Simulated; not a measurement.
A calculation on SiF₄ (I-43m, No. 217, 5 atoms in the cell) returned lattice constant a 5.461 Å, cohesive energy 5.06 eV/atom.

Which level of theory produced these numbers?
A. HSE06
B. PBE-D4
C. r²SCAN
D. BLYP

B, PBE-D4

The others give: r²SCAN 5.367 Å, 5.02 eV/atom; HSE06 5.694 Å, 4.86 eV/atom; BLYP 6.539 Å, 4.87 eV/atom.

Unless a cell is named, each level is at its own relaxed cell (BLYP 27.96, HSE06 18.46, PBE-D4 16.27, r²SCAN 15.46 Å³/atom).

Caveats: the relaxation could not lower the start's symmetry, so the cell can be a saddle point above a distorted one (r²SCAN, HSE06, BLYP, PBE-D4). The program's density-functional and Hartree–Fock values are scalar-relativistic unless marked +SOC, with PAW data made under PBE.
